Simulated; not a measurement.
## MgTe: tensor shear ε_xz = +0.67 %

The reference is MgTe in the wurtzite structure (space group P6_3mc, No. 186; a = 4.6089 Å, c = 7.5001 Å). Axes: x lies along a and z along c of the hexagonal cell.

The change: tensor shear ε_xz = +0.67 % (engineering shear γ = 0.0134), atoms relaxed at fixed cell.

Computed with plane-wave PAW DFT at the PBE level (unnamed code 420 eV), no spin-orbit coupling. k-mesh 8×8×5 (Γ-centred); smearing 0.05 eV (Fermi–Dirac).

```tsv
quantity	base	changed	shift
space group	P6_3mc (No. 186)	Cc (No. 9)	–
shortest interatomic distance	2.818 Å	2.815 Å	-0.0022 Å
energy relative to the base (free energy F)	0 meV/atom	+0.2 meV/atom	+0.2 meV/atom
pressure (mean of the normal stresses, compression positive)	-0.01 GPa	-0.01 GPa	0.00 GPa
band gap (an upper bound: an edge found on the path is not a true extremum; the base alone)	2.37 eV	2.35 eV	-0.02 eV
stress (xx, yy, zz, yz, xz, xy; compression positive)	–	(-0.01, -0.01, 0.00, 0.00, -0.14, 0.00) GPa	–
```

With Te present, leaving out spin-orbit coupling can change the band edges. The cells carry an imposed strain or load. Stability against distortions was not tested.
